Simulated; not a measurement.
**KZnF3: response to strain**

The parent structure is KZnF3 in the cubic perovskite structure (space group Pm-3m, No. 221; a = 4.1275 Å). Axes: x, y, z lie along the cube axes.

Strains are applied to the cell and any free atomic positions relax; under biaxial strain the out-of-plane vector relaxes too.

Calculations: PBE, scalar-relativistic without spin-orbit coupling.

```csv
variant,band gap,ratio −ε⊥/ε∥
base,3.71 eV,–
"biaxial strain −2.50 %, plane normal [111], relaxed out of plane",3.78 eV,0.91
"biaxial strain −2.00 %, plane normal [111], relaxed out of plane",3.77 eV,0.90
"biaxial strain −1.50 %, plane normal [111], relaxed out of plane",3.75 eV,0.89
"biaxial strain −1.00 %, plane normal [111], relaxed out of plane",…,0.89
"biaxial strain −0.50 %, plane normal [111], relaxed out of plane",3.73 eV,–
```

**Question.** Fill in the withheld entries from the trend.

**Answer.** 
- biaxial strain −1.00 %, plane normal [111], relaxed out of plane, band gap: 3.74 eV

Stability against distortions was not tested. Many cubic perovskites are stable only at high temperature; tilts and polar distortions were not tested.
